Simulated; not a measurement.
## Unnamed-code run on InAs (R3m, 2 atoms in the cell): self-consistent single point

Method of the run: LDA (PW92), default PAW files made with PBE (plane waves; the unnamed code).

Input as run:

Unnamed-code input:
```yaml
# InAs
crystal:
  lattice:
    - [0.000000, 3.020910, 3.020910]
    - [3.020910, 0.000000, 3.020910]
    - [3.020910, 3.020910, 0.000000]
  atoms:
    - { symbol: In, position_ang: [0.028868, 0.028868, 0.028868] }
    - { symbol: As, position_ang: [1.510455, 1.510455, 1.510455] }
basis:
  ecutwfc: 30.9 Ry
kpoints:
  mp_grid:
    grid: [7, 7, 7]
hamiltonian:
  xc: lda
  pseudopotentials:
    kind: paw
scf:
  occupations:
    method: fermi_dirac
    width: 0.0037 Ry
output:
  forces: true
  eigenvalues: true
  stress: true
```

Output, abridged:

```
WARN dft: RAYON_NUM_THREADS=1 ignored (pool sized by the plan → 1); use --threads N
Pseudopotentials: kind: paw
Pseudopotential: In, paw, valence charge 13
Pseudopotential: As, paw, valence charge 15
Crystal: 2 atoms, lattice volume = 55.137 Å³
Basis set: ecut = 420.4159175005146 eV, 1067 PW (Γ)
Bands: 18, of which v1, the nominal top of the filled ones, is band 14 counted from 1 (13 counted from 0)
Symmetry: 6 space group operations
Space group: R3m (ITA 160), of the structure as read, at distance tolerance 3.8e-5 Å
k-points: 44 of 343 (time reversal used)
PAW frozen core: In, regenerated for the run's functional, and the local potential with it
PAW frozen core: As, regenerated for the run's functional, and the local potential with it
Initial density: superposition of atomic densities (neutral atoms: chi_scale 0, normalization atom), corrected by the library's trained network
Initial wavefunctions: pseudopotential atomic-orbital guess
Eigensolver: davidson
Functional: x = slater, c = lda
SCF iter   1: F=—  HF=-10231.234754 eV  |F-HF|=—  |Δ(HF+E_count)|=         —  Δρ=6.98e-3  dr2=2.13e-2  ethr=1.77e-3  ⟨swp⟩=6.0  Hψ=3924  notcnv=0
all-band conjugate gradients solve this SCF's bands
preconditioner: auto → none
SCF iter   2: F=—  HF=-10231.227193 eV  |F-HF|=—  |Δ(HF+E_count)|=   7.56e-3  Δρ=2.34e-3  dr2=1.39e-3  ethr=7.60e-5  ⟨swp⟩=3.0  Hψ=1717  notcnv=0
SCF iter   3: F=—  HF=-10231.227002 eV  |F-HF|=—  |Δ(HF+E_count)|=   1.91e-4  Δρ=7.25e-4  dr2=1.87e-4  ethr=4.96e-6  ⟨swp⟩=2.2  Hψ=1427  notcnv=0
SCF iter   4: F=—  HF=-10231.226973 eV  |F-HF|=—  |Δ(HF+E_count)|=   2.84e-5  Δρ=2.26e-4  dr2=1.95e-5  ethr=6.69e-7  ⟨swp⟩=2.0  Hψ=1408  notcnv=0
SCF iter   5: F=—  HF=-10231.226969 eV  |F-HF|=—  |Δ(HF+E_count)|=   4.13e-6  Δρ=2.06e-5  dr2=1.82e-7  ethr=6.96e-8  ⟨swp⟩=2.0  Hψ=1171  notcnv=0
SCF iter   6: F=-10231.226969 eV  HF=-10231.226969 eV  |F-HF|=1.39e-9  |Δ(HF+E_count)|=   4.27e-8  Δρ=4.40e-6  dr2=1.14e-8  ethr=3.57e-10  ⟨swp⟩=5.0  Hψ=3420  notcnv=0
SCF 1 converged in 6 iterations: F = -10231.226969 eV  dr2 = 1.14e-8
SCF converged after 6 iterations
Free energy (F): -10231.226969 eV
Harris-Foulkes:  -10231.226969 eV  (|F-HF|=1.39e-9)
Internal energy: -10231.226399 eV  (E = F + TS)
E sigma→0 (E₀):  -10231.226684 eV
Entropy (-TS):   -0.000570 eV (-0.285 meV/atom)
Fermi energy:    7.638104 eV
--- Per-component energies (eV) ---
  E_band       = -321.344916
  E_kinetic    = 348.304965
  E_local      = -3282.657426  (includes V_loc(G=0)·N_el)
  E_nonlocal   = -295.007124
  E_hartree    = 1583.107373
  E_xc         = -292.488978
  E_vxc        = -180.711762  (∫ρ·V_xc dr)
  E_paw        = -5769.762966  (= ΣΔE_a)
  E_vpaw       = -77.491835  (= ΣTr[D̂ρ^β])
  E_aug_tail   = 0.000035  (compensation charges beyond the density's cutoff)
  E_ewald      = -2525.082045
  E_core_change = 2.359766  (= ΣΔE_core)
  E_smearing   = -0.000570  (= −TS)
  E_closure    = -0.000000  (closes the sum)
  Σ components = -10231.226969   (vs F -10231.226969, Δ=0.00e0)
--- Forces (eV/Å), atoms counted from 1 ---
  atom   1  In    -0.23490328    -0.23490328    -0.23490328
  atom   2  As     0.23490316     0.23490316     0.23490316
  max |Σ_I F_I| component: 1.19e-7 eV/Å
--- Stress (GPa, compression-positive) ---
       -0.376723       0.695441       0.695441
        0.695441      -0.376723       0.695441
        0.695441       0.695441      -0.376723
  P = ⅓ Tr σ = -0.3767 GPa (-3.767 kbar)
  The stress holds the Pulay correction. Without it, at fixed plane waves, as pw.x and ABINIT print it: P = -0.4038 GPa
--- Band table (eV; the first three rows and the last of 44) ---
  k-point 0: bands = ["-27.5841", "-27.5782", "-27.5782", "-27.5700", "-27.5700", "-6.7960", "-6.7716", "-6.7716", "-6.6487", "-6.6487", "-4.3824", "7.1415", "7.4525", "7.6285", "7.6285", "11.3608", "11.3608", "11.5003"]
  k-point 1: bands = ["-27.5841", "-27.5782", "-27.5782", "-27.5699", "-27.5699", "-6.8090", "-6.7784", "-6.7649", "-6.6490", "-6.6484", "-4.1714", "5.3474", "7.2280", "7.3910", "8.6024", "11.5978", "11.6831", "11.8641"]
  k-point 2: bands = ["-27.5840", "-27.5782", "-27.5782", "-27.5699", "-27.5698", "-6.8634", "-6.7651", "-6.7524", "-6.6474", "-6.6450", "-3.6156", "3.3520", "6.7927", "6.9713", "8.5718", "12.0518", "12.3082", "13.0353"]
  k-point 43: bands = ["-27.5842", "-27.5780", "-27.5779", "-27.5699", "-27.5699", "-6.9271", "-6.7336", "-6.7262", "-6.6484", "-6.6441", "-2.7497", "1.6737", "5.4128", "6.3648", "9.5613", "11.8463", "12.7779", "14.5398"]
```

The run converged in 6 iterations.

The starting cell has typed, rounded lattice constants, without a prior relaxation at this level. Its lattice was rescaled by up to half a per cent. One atom was moved a little off its site on purpose. The unnamed code's pressure includes its estimate of the finite-basis (Pulay) stress. The run gives no clean gap (levels at the Fermi energy touch, overlap or are partly filled at this smearing), which alone does not show that the compound is a metal.
